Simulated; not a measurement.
Consider WS2 in the 2H-MoS2 type structure (space group P6_3/mmc, No. 194; a = 3.1543 Å, c = 12.1409 Å; layered, stacked along the Cartesian z axis). Axes: x lies along a and z along c of the hexagonal cell.

All numbers come from PBE-D3(BJ) (PAW, spin-orbit coupling left out), earlier PAW set.

Now apply this change: the cell is stretched by 0.93 % along y with no lateral relaxation, atoms relaxed at fixed cell.

**Question.** Predict the stress tensor and what it implies for the stiffness.

**Answer.** Stress of the strained cell less that of the base (GPa, compression positive):
```
  -0.49    0.00    0.00
   0.00   -2.29    0.00
   0.00    0.00   -0.12
```

Then −Δσ_ii/ε with ε = 0.0093 gives relaxed-ion elastic constants: C22 ≈ 246 GPa and C12 ≈ 53 GPa.

No phonon test of stability was made.
